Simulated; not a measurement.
# Energy of GeSe (space group No. 194) less that of GeSe (space group No. 62), by level of theory

The No. 194 phase is a hypothetical NiAs-type cell, not a known form of GeSe; No. 62 is the layered GeS-type structure. No measured value is used here.

Question: Put these levels in order of the energy of GeSe (space group No. 194) less that of GeSe (space group No. 62) that they give for GeSe, smallest first: PBE, PBE-D3(BJ), PBEsol.

Answer: PBEsol (68 meV/atom), PBE (80 meV/atom), PBE-D3(BJ) (99 meV/atom)

PBE-D3(BJ): a distance lies near a switch of the dispersion term, which can move the cell. Each level is taken at its own relaxed cell. The program's density-functional and Hartree–Fock values are scalar-relativistic unless marked +SOC, with PAW data made under PBE.
